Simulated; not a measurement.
## What pressure 15 GPa does to V2O3

Base system: V2O3 in the corundum structure (space group R-3c, No. 167; a = 4.7752 Å, c = 14.2339 Å (hexagonal axes); ferromagnetic).

Now apply this change: a hydrostatic pressure of 15 GPa.

Method: PBEsol, PAW, cutoff 420 eV, no spin-orbit coupling, earlier PAW set. Settings: 12×12×12 k-points, 0.05 eV Fermi–Dirac smearing.

The density rises by 0.295 g/cm³ (5.31 g/cm³ → 5.61 g/cm³) and the lattice parameter a drops by 0.105 Å, from 4.775 Å to 4.670 Å. The c/a ratio goes up by 0.0376 to 3.018 and the shortest interatomic distance drops by 0.037 Å, from 1.948 Å to 1.911 Å. The enthalpy H = E + PV relative to the base's energy amounts to +0.85 eV/atom and the band gap remains zero. The magnetic state is still ferromagnetic and the largest site moment falls by 0.06 μB, from 0.80 μB to 0.74 μB.

The magnetic state is the one reached from the starting moments; the real material's order can differ, and small cells can't hold many antiferromagnetic ones. Load acts through the strain it causes; cell and atoms are relaxed under it. No phonon test of stability was made. No other phases were tried under pressure. No Hubbard U is applied, and correlation can decide whether such a compound is a metal. The base started in P-1 and relaxed to R-3c at this level.
